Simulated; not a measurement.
A structure of (Ru,Mo) alloy cell MoRu7 (hexagonal close-packed start) off equilibrium:

```xyz
32
Lattice="1.3746 -7.1295 -4.3472 -1.3721 7.1274 -4.3428 6.8650 2.3771 4.3436" Properties=species:S:1:pos:R:3 pbc="T T T"
Ru     1.3944    -0.7830    -3.2404
Ru     0.0201     1.6048    -3.2900
Ru     1.3649    -5.5654    -3.2540
Ru     2.7260     6.3496    -3.2709
Ru     2.7790     1.5947    -3.2951
Ru     2.7776     1.5955     1.1422
Ru     1.3417     3.9287    -3.2508
Ru     2.7208    -3.1692    -3.2606
Ru     0.0172     6.3469    -3.2653
Ru     6.8342    -0.7880     1.0307
Ru     5.5294     1.5693     1.1075
Mo     4.0750     3.9951    -3.1542
Ru     4.1012     3.9571     1.0249
Ru     4.0818    -0.7821    -3.2471
Ru     5.4742     6.3296     1.1503
Ru     5.5293     1.6065    -3.3102
Ru     2.7605    -1.5953    -1.0629
Mo     1.3804     0.8139    -1.0820
Ru     1.3838     0.7792    -5.4314
Ru     4.1219     5.5779    -1.0541
Mo     4.2044     0.8073    -1.1015
Ru     4.1325     0.7821    -5.4105
Ru     2.7162     3.1396    -1.0658
Ru     4.1089    -3.9362    -1.0890
Ru     2.7781    -1.6148    -5.4620
Ru    -0.0372     3.1769    -5.4713
Ru     6.9090     0.7627     3.2636
Ru     5.4988     3.1558    -1.0686
Mo     6.8069    -3.9821    -1.1756
Ru     5.4796    -1.6071    -1.0974
Ru     1.3519    -3.9876    -5.4046
Ru     6.8898     0.8096    -1.1037
```

All values below come from PBE (plane waves to 420 eV, PAW). Spin–orbit coupling is left out; the runs are not spin-polarised. Its k-point mesh 5×5×5, Fermi–Dirac width 0.05 eV.

### Question
What forces act on the atoms (eV/Å, in the order given), and what is the pressure?

### Answer
```csv
atom,Fx,Fy,Fz
Ru1,-0.087,-0.089,-0.253
Ru2,-0.144,-0.045,0.072
Ru3,0.133,0.285,0.120
Ru4,0.214,-0.008,0.217
Ru5,-0.259,-0.184,0.138
Ru6,-0.215,-0.051,-0.398
Ru7,0.098,0.232,-0.079
Ru8,0.201,0.026,-0.057
Ru9,-0.059,-0.108,0.178
Ru10,0.358,0.065,0.581
Ru11,-0.336,-0.076,-0.162
Mo12,0.258,-0.391,-0.477
Ru13,-0.095,0.126,0.651
Ru14,0.355,-0.258,-0.256
Ru15,0.286,0.060,-0.696
Ru16,-0.306,-0.214,0.341
Ru17,-0.187,-0.080,-0.221
Mo18,0.042,-0.460,0.001
Ru19,0.026,-0.027,-0.001
Ru20,0.117,0.108,-0.183
Mo21,-0.612,-0.199,0.028
Ru22,-0.082,-0.179,-0.217
Ru23,0.097,0.430,0.015
Ru24,-0.097,-0.087,-0.091
Ru25,-0.363,0.271,0.352
Ru26,0.349,-0.014,0.369
Ru27,-0.344,-0.047,-0.023
Ru28,0.086,0.062,-0.188
Mo29,0.363,0.147,0.405
Ru30,0.162,0.288,-0.055
Ru31,0.132,0.506,-0.264
Ru32,-0.094,-0.088,0.152
```

Pressure: -3.18 GPa.
